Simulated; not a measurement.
A bare wurtzite AlN nanowire along [0001], 12 atoms a period, relaxed period 4.939 Å, atoms relaxed at each strain.

```csv
strain,energy (meV a period),axial force (nN)
-0.015,+9.2,-0.45
+0.015,+14.1,+0.61
```

Level of theory: PBE (plane waves to 420 eV, PAW). Mesh 1×1×6. No spin polarisation, so a magnetic state wasn't tested. Isolated but for its images some 11 Å away. An idealised model, cut from the bulk lattice. Only distortions within the start's symmetry and period were free. Buckling under compression is shut out by symmetry and the short period. Energies are free energies at a Fermi–Dirac width of 0.02 eV, from the unstrained cell.

Q: Work out the axial stiffness dF/dε in two ways.

A: From the forces: (+0.61 − (-0.45))/0.030 = 35.3 nN. From the energies: (E₊ + E₋)/(ε² c) = 0.0233 eV/(0.015² × 4.939 Å) = 20.97 eV/Å = 33.6 nN. The two agree to within 5 %.
